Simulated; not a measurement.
Unnamed-code run on InAgSe2 (I-42d, 8 atoms in the cell): self-consistent single point.

Computed with PBE, default PAW files with large cores (plane waves; the unnamed code).

```
CELL_PARAMETERS angstrom
     -3.02184     3.02184     5.87317
      3.02184    -3.02184     5.87317
      3.02184     3.02184    -5.87317
ATOMIC_POSITIONS crystal
  In 0.25000 0.75000 0.50000
  In 0.50000 0.50000 0.00000
  Ag 0.00000 0.00000 0.00000
  Ag 0.75000 0.25000 0.50000
  Se 0.61885 0.62500 0.49385
  Se 0.37500 0.86885 0.99385
  Se 0.13115 0.12500 0.50615
  Se 0.87500 0.38115 0.00615
```

Reference input (self-consistent single point, DFT, PBE, plane waves, default PAW files): kpoints.mp_grid.grid = 4 4 4; hamiltonian.xc = pbe; hamiltonian.pseudopotentials = {kind: paw} (the program's default PAW files); scf.occupations.method = methfessel_paxton; scf.occupations.width = 0.136 eV. This run's input differs from it in these lines:

Unnamed-code input:
```diff
@@ -19,3 +19,3 @@
   xc: pbe
-  pseudopotentials: { kind: paw }
+  pseudopotentials: { kind: paw, core: large }
 scf:
```

The program printed (abridged):

```
SCF iter   1: F=—  HF=-36692.984427 eV  |F-HF|=—  |Δ(HF+E_count)|=         —  Δρ=2.38e-2  dr2=9.40e-1  ethr=3.10e-3  ⟨swp⟩=7.9  Hψ=2910  notcnv=0
all-band conjugate gradients solve this SCF's bands
preconditioner: auto → Resta (q_TF=auto, 2.352 Å⁻¹)
SCF iter   2: F=—  HF=-36692.840296 eV  |F-HF|=—  |Δ(HF+E_count)|=   1.44e-1  S|Δr|=    0.00e0  Δρ=1.35e-2  dr2=3.24e-1  ethr=1.07e-3  ⟨swp⟩=1.0  Hψ=793  notcnv=0
   [... lines left out ...]
SCF iter   7: F=—  HF=-36692.807221 eV  |F-HF|=—  |Δ(HF+E_count)|=   1.86e-4  S|Δr|=    0.00e0  Δρ=9.94e-5  dr2=2.43e-5  ethr=1.90e-7  ⟨swp⟩=2.6  Hψ=1240  notcnv=0  defer=3
SCF iter   8: F=—  HF=-36692.807180 eV  |F-HF|=—  |Δ(HF+E_count)|=   4.08e-5  S|Δr|=    0.00e0  Δρ=2.27e-5  dr2=1.27e-6  ethr=2.76e-8  ⟨swp⟩=2.6  Hψ=1079  notcnv=0  defer=14
SCF iter   9: F=-36692.807182 eV  HF=-36692.807182 eV  |F-HF|=8.31e-8  |Δ(HF+E_count)|=   2.26e-6  S|Δr|=    0.00e0  Δρ=5.32e-6  dr2=7.66e-8  ethr=1.14e-10  ⟨swp⟩=11.6  Hψ=4125  notcnv=0
SCF 1 converged in 9 iterations: F = -36692.807182 eV  dr2 = 7.66e-8
Stability not checked (fill_not_monotonic)
Free energy (F): -36692.807182 eV
Internal energy: -36692.808199 eV  (E = F + TS)
E sigma→0 (E₀):  -36692.807436 eV
Entropy (-TS):   0.001017 eV (0.127 meV/atom)
Fermi energy:    7.026473 eV
--- Forces (eV/Å), atoms counted from 1 ---
  atom   1  In     0.00000000    -0.00000000     0.00000000
  atom   2  In     0.00000000    -0.00000000     0.00000000
  atom   3  Ag    -0.00000000    -0.00000000     0.00000000
  atom   4  Ag    -0.00000000    -0.00000000     0.00000000
   [... lines left out ...]
  atom   8  Se    -0.28964239    -0.00000000    -0.00000000
--- Stress (GPa, compression-positive) ---
        4.442432       0.000000      -0.000000
        0.000000       4.442432       0.000000
       -0.000000       0.000000       4.295541
  P = ⅓ Tr σ = 4.3935 GPa (43.935 kbar)
  The stress holds the Pulay correction. Without it, at fixed plane waves, as pw.x and ABINIT print it: P = 4.3550 GPa
```

The run converged in 9 iterations. Against the reference run the pressure hardly changes (4.38 to 4.39 GPa) and the largest force moves little (0.288 to 0.290 eV/Å).

The starting cell comes from a database of computed structures (which also holds hypothetical and non-ambient phases and stackings), without a prior relaxation at this level. Its lattice was rescaled by a random factor within 2.5 % of one. With a pressure of about 4 GPa the cell is away from its equilibrium volume at this level. The unnamed code's pressure includes its estimate of the finite-basis (Pulay) stress. A gap is left out here, as mesh or smearing make it unsure.
